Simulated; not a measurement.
**Rb2TlRhF6 under a change: pressure 1.5 GPa**

Consider Rb₂TlRhF₆ (space group Fm-3m, No. 225; a = 9.097 Å; a cell from a computed database, its experimental status unchecked).

Perturbation: a hydrostatic pressure of 1.5 GPa.

All numbers come from plane-wave PAW DFT at the r2SCAN level (unnamed code 500 eV), no spin-orbit coupling, earlier PAW set. k-mesh 6×6×6 (Γ-centred); smearing 0.05 eV (Fermi–Dirac).

The volume per atom falls by 0.60 Å³ (18.82 Å³ → 18.22 Å³) and the density increases by 0.17 g/cm³ to 5.40 g/cm³. The lattice parameter a shrinks by 0.098 Å to 8.999 Å and the shortest interatomic distance drops by 0.007 Å (1.986 Å → 1.979 Å). The enthalpy H = E + PV relative to the base's energy amounts to +0.17 eV/atom and the band gap grows by 0.04 eV, from 2.57 eV to 2.61 eV. The gap character stays indirect, from X to a point along ⟨110⟩, with L almost level with it, and the smallest direct gap rises by 0.04 eV to 2.65 eV. The mean gap deformation potential ΔEg/Δln V comes out as -1.3 eV and the width of the top valence band remains 0.08 eV. The valley order (the lowest conduction-band minima on the path, energy above the VBM, named in the base's zone) goes from a point along ⟨110⟩, about 0.5 Å⁻¹ from Γ 2.57 eV; L along ⟨111⟩ 2.57 eV; a point along ⟨100⟩, about 0.3 Å⁻¹ from Γ 2.73 eV to a point along ⟨110⟩, about 0.5 Å⁻¹ from Γ 2.61 eV; L along ⟨111⟩ 2.61 eV; a point along ⟨100⟩, about 0.3 Å⁻¹ from Γ 2.79 eV.

Final structure:

```
CELL_PARAMETERS angstrom
      0.00000     4.49947     4.49947
      4.49947     0.00000     4.49947
      4.49947     4.49947     0.00000
ATOMIC_POSITIONS crystal
  Rb 0.25000 0.25000 0.25000
  Rb 0.75000 0.75000 0.75000
  Tl 0.50000 0.50000 0.50000
  Rh 0.00000 0.00000 0.00000
  F  0.21987 0.21987 0.78013
  F  0.78013 0.78013 0.21987
  F  0.78013 0.21987 0.21987
  F  0.21987 0.78013 0.78013
  F  0.21987 0.78013 0.21987
  F  0.78013 0.21987 0.78013
```

With Tl present, leaving out spin-orbit coupling can change the band edges. Load acts through the strain it causes; cell and atoms are relaxed under it. Stability against distortions was not tested.
